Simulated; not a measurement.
YN under load (space group I4/mmm), r2SCAN with spin-orbit coupling, rigid bands. Condition of this run: uniaxial stress zz = -1 GPa (compression positive) (the target of the relaxation). Band gap 0.56 eV, N_c = 1.19e19 cm⁻³ and N_v = 2.09e19 cm⁻³ at 300 K, conductivity masses along y (a = (0.00, 2.45, 2.46) Å; b = (2.45, 0.00, 2.46) Å; c = (2.45, 2.45, 0.00) Å) of 0.242 mₑ (electrons) and 0.528 mₑ (holes). Take k_BT = 0.02585 eV.

Problem. What built-in voltage has an abrupt junction with N_A = 1e16 and N_D = 1e18 cm⁻³, all dopants ionised?

Solution. V_bi = E_g/e − (k_BT/e) ln(N_c N_v/(N_A N_D)) = 0.56 − 0.02585 × 10.12 = 0.30 V, for the computed gap.

Problem. What thermal injection velocity √(2k_BT/πm) limits a ballistic channel along the direction named?

Solution. 1.09e7 cm/s for electrons and 7.40e6 cm/s for holes, a ratio of √(m_h/m_e) = 1.48, for dilute carriers.

Problem. Find the intrinsic carrier density and the intrinsic Fermi level.

Solution. n_i = √(N_c N_v) exp(−E_g/2k_BT) = 1.58e19 × exp(−10.83) = 3.1e14 cm⁻³. The level lies (k_BT/2) ln(N_v/N_c) = 7 meV from mid-gap (positive towards the conduction band). Each 0.1 eV added to the gap lowers n_i by a factor of 6.9.

Rigid bands with the computed gap; masses take one relaxation time for all states.
